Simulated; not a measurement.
Starting geometry of a relaxation of a model of amorphous La6Ti14O37, as a machine-learned potential (CHGNet) left it. It is a model cell: composition and starting density were chosen by hand, and all elements were melted together.

```
CELL_PARAMETERS angstrom
      9.21579     0.00000     0.00000
      0.00000     9.21579     0.00000
      0.00000     0.00000     9.21579
ATOMIC_POSITIONS crystal
  La 0.84645 0.96286 0.87819
  La 0.80988 0.37280 0.34926
  La 0.28060 0.82835 0.46139
  La 0.46475 0.63016 0.10162
  La 0.47850 0.14232 0.62151
  La 0.85423 0.48015 0.91650
  Ti 0.64228 0.03812 0.21486
  Ti 0.59753 0.47244 0.64142
  Ti 0.10392 0.90225 0.14551
  Ti 0.03766 0.22796 0.69959
  Ti 0.28017 0.42043 0.81241
  Ti 0.12468 0.70548 0.83044
  Ti 0.31085 0.00915 0.89616
  Ti 0.61723 0.78405 0.41274
  Ti 0.56092 0.28455 0.00074
  Ti 0.52056 0.78870 0.78995
  Ti 0.93347 0.02795 0.46533
  Ti 0.92987 0.66688 0.56550
  Ti 0.29531 0.20931 0.24998
  Ti 0.09487 0.53462 0.20588
  O  0.82388 0.81925 0.48348
  O  0.77517 0.10282 0.34591
  O  0.63344 0.36788 0.81680
  O  0.08557 0.43299 0.75304
  O  0.12681 0.88813 0.91874
  O  0.21900 0.18587 0.77544
  O  0.29872 0.13591 0.42567
  O  0.91860 0.89683 0.11477
  O  0.39432 0.39949 0.65804
  O  0.08217 0.59950 0.99999
  O  0.12615 0.70767 0.61081
  O  0.60396 0.34034 0.49669
  O  0.38030 0.39052 0.99149
  O  0.97565 0.23172 0.49754
  O  0.90582 0.22208 0.83949
  O  0.70399 0.11716 0.04653
  O  0.52653 0.95200 0.44028
  O  0.98921 0.57730 0.37788
  O  0.46206 0.13731 0.88913
  O  0.23904 0.40559 0.25347
  O  0.80503 0.51072 0.60030
  O  0.21560 0.07872 0.10720
  O  0.48843 0.18259 0.19946
  O  0.95556 0.40529 0.14649
  O  0.34499 0.92023 0.70885
  O  0.20277 0.73576 0.21321
  O  0.63281 0.67318 0.90616
  O  0.65313 0.42777 0.11285
  O  0.63634 0.93903 0.74244
  O  0.98352 0.01272 0.65592
  O  0.31721 0.62528 0.82746
  O  0.92006 0.70782 0.78039
  O  0.64073 0.83613 0.21263
  O  0.07674 0.95677 0.35397
  O  0.42170 0.86085 0.97380
  O  0.46772 0.66661 0.35288
  O  0.55329 0.67565 0.61223
```

Calculation: PBE, scalar-relativistic without spin-orbit coupling (plane waves to 420 eV, PAW). Sampling: the zone centre alone; Fermi-Dirac width 0.02 eV; no spin polarisation. The cell may change its volume and shape.

Neighbours within La-La 3.96 Å, La-Ti 3.54 Å, La-O 3.28 Å, Ti-Ti 3.12 Å, Ti-O 2.48 Å, O-O 1.58 Å count as bonded. Two cations that share two anions don't count as bonded, nor two that share one unless they lie closer than La-La 3.85 Å, La-Ti 3.45 Å, Ti-Ti 3.04 Å.

Q: What does the relaxation do?

A: The energy falls by 22 meV/atom in 30 steps, and the largest force component goes from 0.50 to 0.026 eV/Å. The calculation finished and met its thresholds. The volume changes by +0.7 %, to 788.1 Å³ (the energy change holds a step of up to some meV/atom where a fresh plane-wave basis is taken at the new cell). Stress components of up to 0.1 GPa stay. Mean coordination at one set of cut-offs (metal atoms count anions alone where O, N, F or Cl are present): La 8.17 to 8.00, Ti 5.14 to 5.07, O 3.27 to 3.22.

Q: Which 12 atoms move most, and how (Å, apart from the cell's own change and a common shift)?

A: 
```tsv
atom	dx	dy	dz
O56	1.23	-0.60	-0.16
O57	-0.37	0.11	-0.14
O47	-0.18	-0.25	-0.23
La2	-0.25	0.20	-0.02
O41	-0.23	0.19	0.05
O51	-0.23	-0.05	0.11
O37	-0.07	-0.14	-0.18
Ti14	0.20	-0.09	0.04
Ti17	0.04	0.19	-0.05
O31	-0.13	0.15	0.05
O23	0.01	-0.18	-0.08
O30	-0.14	0.01	0.14
```
